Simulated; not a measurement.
The parent structure is Li$_{2}$S in the anti-fluorite structure (space group Fm-3m, No. 225; a = 5.655 Å). Axes: x, y, z lie along the cube axes.

Computed with PBEsol, no spin-orbit coupling.

Perturbation: the cell is compressed by 1.50 % along z with no lateral relaxation, atoms relaxed at fixed cell.

Predict the stress tensor and what it implies for the stiffness.

Stress of the strained cell less that of the base (GPa, compression positive):
```
   0.32    0.00    0.00
   0.00    0.32    0.00
   0.00    0.00    1.31
```

Then −Δσ_ii/ε with ε = -0.0150 gives secant stiffness values (nonlinear terms included at this strain): C33 ≈ 88 GPa, C13 ≈ 21 GPa and C23 ≈ 21 GPa.

Whether these cells are dynamically stable was not tested.
